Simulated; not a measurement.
## A computed series for K: pressure series

Take K in the bcc (W type) structure (space group Im-3m, No. 229; a = 5.279 Å) as the base.

Cell and atoms are relaxed at each pressure.

Method: PBE, no spin-orbit coupling, earlier PAW set.

Notes on the quantities. enthalpy: H = E + PV relative to the base's energy.

| case | enthalpy | density |
|---|---|---|
| base | – | 0.88 g/cm³ |
| pressure 0.3 GPa | +0.13 eV/atom | 0.95 g/cm³ |
| pressure 0.7 GPa | +0.30 eV/atom | 1.02 g/cm³ |
| pressure 1.5 GPa | +0.60 eV/atom | 1.14 g/cm³ |
| pressure 3 GPa | +1.09 eV/atom | 1.31 g/cm³ |
| pressure 5 GPa | +1.67 eV/atom | 1.49 g/cm³ |
| pressure 7.5 GPa | +2.31 eV/atom | 1.67 g/cm³ |
| pressure 10 GPa | +2.89 eV/atom | 1.83 g/cm³ |

Load acts through the strain it causes; cell and atoms are relaxed under it. No phonon test of stability was made. No other phases were tried under pressure.
